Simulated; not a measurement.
The parent structure is PbI₂ in the CdI2 type structure (space group P-3m1, No. 164; a = 4.560 Å, c = 7.054 Å).

Computed with plane-wave PAW DFT at the r2SCAN+rVV10 level (unnamed code 500 eV), no spin-orbit coupling.

Free-standing slabs (3 atom(s) a layer) normal to the stacking axis with 15 Å of vacuum; in-plane cell relaxed.

One change was made to it. Results:

| quantity | base | after |
|---|---|---|
| band gap | 2.58 eV | 2.82 eV |
| electron mass (in plane) | – | 0.26 mₑ (at Γ) |
| excess energy per area of both faces (slab less bulk energy over the cell's area: twice a surface energy) | – | 0.19 J/m² |

**Question.** Name the change that was made.
(A) 4 layers
(B) 2 layers
(C) 1 layer

**Answer.** B, 2 layers. For comparison, the band gap in the other runs: 4 layers gives 2.67 eV; 1 layer gives 2.95 eV.

Slab and bulk use different k-meshes, which limits the precision of the excess energy. Spin-orbit coupling, missing from the scalar runs, can matter with I and Pb. Masses are band curvatures over ±0.01 Å⁻¹ around the edge. Stability against distortions was not tested.
